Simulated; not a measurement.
Subject: the strain energy of MgTe, cell A over cell B. The value is E(A) − E(B), in meV per atom.

A: MgTe (wurtzite, P6₃mc), 4 atoms in the cell, strained: lattice held at the given values, k-point mesh 7×7×4 on the run's own vectors.
```
CELL_PARAMETERS angstrom
      4.77381     0.00000     0.00000
     -2.38690     4.13424     0.00000
      0.00000     0.00000     7.28905
ATOMIC_POSITIONS crystal
  Mg 0.33333 0.66667 0.99066
  Mg 0.66667 0.33333 0.49066
  Te 0.33333 0.66667 0.37934
  Te 0.66667 0.33333 0.87934
```

B: MgTe (wurtzite, P6₃mc), 4 atoms in the cell, strained: lattice held at the given values, k-point mesh 8×8×4 on the run's own vectors.
```
CELL_PARAMETERS angstrom
      4.59020     0.00000     0.00000
     -2.29510     3.97523     0.00000
      0.00000     0.00000     7.43781
ATOMIC_POSITIONS crystal
  Mg 0.33333 0.66667 0.99647
  Mg 0.66667 0.33333 0.49647
  Te 0.33333 0.66667 0.37353
  Te 0.66667 0.33333 0.87353
```

All numbers come from an electronic-structure code, plane waves with PAW, the program's default PAW set, cutoff 420 eV. The structures are at rest with PBE, within the held lattices; other levels are single points on them. HSE06 runs on coarser k-point meshes, mended by the PBE difference between the two meshes. Neutral cells; Fermi-Dirac smearing of at most 0.05 eV in the solids, energies taken to zero width. The lattices are those relaxed with PBE or held as stated, so at other levels the solids can be strained, which adds to the spread. A dispersion term (D3(BJ), or D4 for r2SCAN) was computed beside these levels and is taken off wherever the name lacks it. Nuclei at rest; no vibrational terms. Spin-orbit coupling is left out.

**Question.** What value does HSE06 give?

**Answer.** 25 meV/atom for A less B, so MgTe (wurtzite, P6₃mc) (B) lies lower.

**Question.** How does the value move with the functional?

**Answer.** 
```
Level  value (meV/atom)  less HSE06
-----  ----------------  ----------
PBE                  15         -10
```

The levels span 10 meV/atom, from PBE (15) to HSE06 (25).
